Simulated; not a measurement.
The parent structure is SrTiO3 in the cubic perovskite structure (space group Pm-3m, No. 221; a = 3.936 Å). Axes: x, y, z lie along the cube axes.

Calculations: plane-wave PAW DFT at the PBE level (unnamed code 420 eV), without spin-orbit coupling.

Strains are applied to the cell and any free atomic positions relax.

One change was made to it. Results:

```tsv
quantity	base	after
band gap	1.84 eV	1.83 eV
smallest direct gap	2.20 eV	2.17 eV
pressure (mean of the normal stresses, compression positive)	0.01 GPa	0.01 GPa
```

Q: Which of these changes matches the shifts?
A) tensor shear ε_xy = +1.00 %
B) tensor shear ε_xy = +0.33 %
C) tensor shear ε_xy = +1.33 %
D) tensor shear ε_xy = +2.00 %

A: B, tensor shear ε_xy = +0.33 %. For comparison, the smallest direct gap in the other runs: tensor shear ε_xy = +1.00 % gives 2.11 eV; tensor shear ε_xy = +2.00 % gives 2.01 eV; tensor shear ε_xy = +1.33 % gives 2.08 eV.

No phonon test of stability was made. The final runs are not spin-polarised. Many cubic perovskites are stable only at high temperature; tilts and polar distortions were not tested.
